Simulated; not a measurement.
Consider interstitial Li in cubic BaSnO3, charge state +1. The step: a concerted move, in which Li travels most; the atom moves 2.95 Å along (-0.50, 0.00, -0.50) of the unit cell; the moving atom starts with neighbours 2 Ba at 2.46; 4 O at 1.96 Å and ends with 2 Ba at 2.41; 2 O at 1.94, 2 O at 1.96 Å. A PBE band (plane-wave PAW, one k-point at (0.250, 0.250, 0.250), 60 host sites, 42 SCF runs with any check of the saddle's order, static, no finite-size correction) gives a forward barrier of 0.90 eV. The saddle point's order was not checked, and it lies on a symmetry element of the cell, where a band can be held. The charge state is imposed; whether it is stable for some Fermi level was not computed. Sites that were not tried may lie lower.

Single points at the band's start and saddle point can refine it. Rough cost of one point, in units of the band's mean SCF on the same machine:

```csv
Level,Cost of one point
"PBE, a 2×2×2 k-point mesh shifted by half a step",about 4
"r2SCAN at 500 eV, one k-point at (0.250, 0.250, 0.250)",about 3
```

### Question
Which of these move the barrier by more than 0.1 eV, and how far does each move it?

### Answer
PBE, a 2×2×2 k-point mesh shifted by half a step: 0.00 eV; r2SCAN at 500 eV, one k-point at (0.250, 0.250, 0.250): +0.35 eV. Each functional is compared with PBE at the same k-points.

The program is a first-principles code.
